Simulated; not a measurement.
Start from Cu in the fcc (Cu type) structure (space group Fm-3m, No. 225; a = 3.630 Å; relaxed with 0.1 eV smearing). Axes: x, y, z lie along the cube axes.

All numbers come from PBE, PAW, 420 eV (scalar-relativistic without spin-orbit coupling).

Before the change:

The shortest interatomic distance is 2.567 Å and the pressure is 0.0 GPa.

Perturbation: a pure shear with ε_xy = ε_yx = 0.0086; the atoms relax in the strained cell.

Q: What happens to the shortest interatomic distance, energy relative to the base and pressure?

A: The shortest interatomic distance shrinks by 0.022 Å (2.567 Å → 2.545 Å); the energy increases by 0.9 meV/atom; the pressure (mean of the normal stresses, compression positive) stays 0.0 GPa.

No phonon test of stability was made. The final runs are not spin-polarised.
